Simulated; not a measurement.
**Rb: tensor shear ε_xy = +0.29 %**

Consider Rb in the bcc (W type) structure (space group Im-3m, No. 229; a = 5.675 Å; relaxed with 0.1 eV smearing). Axes: x, y, z lie along the cube axes.

Perturbation: a pure shear with ε_xy = ε_yx = 0.0029; the atoms relax in the strained cell.

Computed with DFT with PBE, PAW potentials and a 420 eV plane-wave cutoff, no SOC. k-mesh 16×16×16 (Γ-centred); smearing 0.1 eV (Fermi–Dirac).

The volume per atom is still 91.39 Å³ and the space group becomes Fmmm (No. 69) (base: Im-3m (No. 229)). The energy stays essentially unchanged and the pressure (mean of the normal stresses, compression positive) stays 0.0 GPa. The band gap stays zero and the stress (xx, yy, zz, yz, xz, xy; compression positive) comes out as (0.0, 0.0, 0.0, 0.0, 0.0, 0.0) GPa.

Final structure:

```
CELL_PARAMETERS angstrom
     -2.82935     2.82935     2.83758
      2.82935    -2.82935     2.83758
      2.84581     2.84581    -2.83758
ATOMIC_POSITIONS crystal
  Rb 0.00000 0.00000 0.00000
```

No phonon test of stability was made. All final runs are without spin polarisation.
